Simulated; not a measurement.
Consider the surface energy of the Mg(0001) slab, the mean of its two faces. Reaction: 7 Mg (hcp) → cell A.

A: a slab of Mg (hcp, P6₃/mmc) cut along (0001), 7 atoms, hexagonal cell of 3.20 Å (8.8 Å²), symmetry P-6m2, 15.6 Å thick under 16 Å of vacuum, in-plane vectors held at the crystal's; planes from bottom to top: Mg × 7; all atoms within 0.5 Å of the crystal's sites, so no reconstruction; spin state with PBE: run without spin.

Setting: static, neutral cells (PAW) whose structures rest at the PBE level. The program runs with its default PAW set. Other levels take these structures. The lattices are those relaxed with PBE, so at other levels the solids can be strained, which adds to the spread. A dispersion term (D3(BJ), or D4 for r2SCAN) was computed beside these levels and is taken off wherever the name lacks it.

Measured surface energy, not of this face alone: 0.79 J/m² (polycrystalline surface; as tabulated in arXiv:1107.0544). It is no value for one ideal face, so it sets the scale and ranks no level.

Task: What do the levels (PBE, LDA, PBEsol, RPBE, r2SCAN) give beside the measured value?

Result: 
```csv
Method,computed (J/m²),computed less measured
PBE,0.54,-0.25
LDA,0.63,-0.16
PBEsol,0.61,-0.18
RPBE,0.48,-0.31
r2SCAN,0.60,-0.19
```

The levels span 0.15 J/m², from RPBE (0.48) to LDA (0.63).
